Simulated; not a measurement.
Take NaF in the rock salt structure (space group Fm-3m, No. 225) as the base.

```
NaF
1.0
    0.00000     2.35078     2.35078
    2.35078     0.00000     2.35078
    2.35078     2.35078     0.00000
F Na
1 1
Direct
  0.00000   0.00000   0.00000
  0.50000   0.50000   0.50000
```

Cartesian axes are those of the cell as printed.

Calculations: PBE, PAW, 420 eV (no SOC).

For the base:

The band gap is 6.09 eV and the valence-band top at Γ comes out as 0.00, 0.00, 0.00 eV.

One thing is altered: a free-standing slab of 5 layers (10 atoms, 2 a layer) is cut normal to the z axis, with 15 Å of vacuum and the in-plane cell held at bulk.

Question: Predict the new gap character.

Answer: The gap character comes out as direct at Γ.

Question: Predict the new change of the spacing d23 from its bulk value of 2.351 Å.

Answer: The change of the spacing d23 from its bulk value of 2.351 Å amounts to 0.0 %.

Question: What happens to the excess energy per area of both faces?

Answer: The excess energy per area of both faces (slab less bulk energy over the cell's area: twice a surface energy) amounts to 0.54 J/m².

Question: What happens to the band gap?

Answer: The band gap falls by 0.44 eV to 5.65 eV.

Question: How does this affect the valence-band top at Γ?

Answer: The valence-band top at Γ (three highest levels, from the VBM) becomes 0.00, 0.00, -0.01 eV (base: 0.00, 0.00, 0.00 eV).

Slab and bulk use different k-meshes, which limits the precision of the excess energy. Whether these cells are dynamically stable was not tested. Labels are those of the standard path for the cell's own space group.
